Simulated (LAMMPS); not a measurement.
MD of ZrO2 (fluorite) at zero pressure over temperature, 324 atoms; each row names its start.

Model: classical MD, Buckingham potential of Lewis and Catlow, J. Phys. C 18, 1149 (1985), first set, used with rigid ions (no shells), PPPM sums, short-range terms cut at 10 Å, modified for these runs by an r^-4 repulsive force inside the short-range force's maximum; code LAMMPS.

```tsv
T (K), start	state	volume	enthalpy	first peak of g(r), O-Zr	coordination number of O by Zr
100, crystal	crystal; no diffusion seen in 21 ps	11.0484 ± 0.0003 Å³/atom	-36.9400 ± 0.0001 eV/atom	2.21 Å, height 21.1	4.00 (counted to 3.02 Å)
200, crystal	crystal; no diffusion seen in 21 ps	11.0689 ± 0.0002 Å³/atom	-36.9143 ± 0.0002 eV/atom	2.21 Å, height 15.7	4.00 (counted to 3.06 Å)
300, crystal	crystal; no diffusion seen in 21 ps	11.0906 ± 0.0005 Å³/atom	-36.8884 ± 0.0002 eV/atom	2.21 Å, height 13.1	4.00 (counted to 3.10 Å)
1350, crystal	crystal; no diffusion seen in 21 ps	11.331 ± 0.002 Å³/atom	-36.611 ± 0.001 eV/atom	2.18 Å, height 6.3	4.00 (counted to 3.34 Å)
1800, crystal	crystal; no diffusion seen in 21 ps	11.445 ± 0.003 Å³/atom	-36.487 ± 0.002 eV/atom	2.18 Å, height 5.6	4.00 (counted to 3.34 Å)
2250, crystal	crystal; no diffusion seen in 21 ps	11.561 ± 0.002 Å³/atom	-36.362 ± 0.002 eV/atom	2.16 Å, height 4.9	4.00 (counted to 3.30 Å)
2700, crystal	crystal; no diffusion seen in 21 ps	11.690 ± 0.003 Å³/atom	-36.230 ± 0.001 eV/atom	2.14 Å, height 4.6	4.00 (counted to 3.30 Å)
3150, crystal	crystal; no diffusion seen in 21 ps	11.822 ± 0.003 Å³/atom	-36.102 ± 0.002 eV/atom	2.13 Å, height 4.4	3.99 (counted to 3.30 Å)
3600, crystal	crystal; no diffusion seen in 21 ps	11.940 ± 0.007 Å³/atom	-35.980 ± 0.004 eV/atom	2.13 Å, height 4.0	3.99 (counted to 3.30 Å)
```

Measured melting point: 2983 K (chemicals 1.5.2 (Python package), Misc/Physical Constants of Inorganic Compounds.csv; one source, unchecked).

Caution: the potential ionic pair potential lewis1985a is fitted to static crystal properties with a polarisable anion, which is rigid here.

Caution: in nature this polymorph isn't the stable one over the whole range of temperature at this pressure, and short runs keep a crystal in its starting form.

Caution (rows 1350, crystal; 1800, crystal; 2250, crystal; 2700, crystal; 3150, crystal; 3600, crystal): a run this short can hold a crystal over, or a liquid under, the potential's own melting point, which these runs don't give.

From the crystal rows between 100 and 300 K, estimate the mean linear expansion coefficient and the heat capacity. The slope of ln V over three gives 6.4 × 10^-6 /K, and dH/dT = 3.0 kB/atom. Nuclei are classical here, so the heat capacity stays near 3 kB/atom, where a real crystal's falls off below its Debye temperature.

States go by the mean squared displacement: a species diffuses where it passes 1.5 Å², still rises and gives D over 1e-6 cm²/s; a crystal has left its structure where atoms lie 0.35 Å off their sites on average or a cubic box changes its shape by 3 %, or the axial ratios of another lie 8 % off the starting cell's, which the potential's own relaxation can also do.

Uncertainties are statistical and leave out the potential's own error.
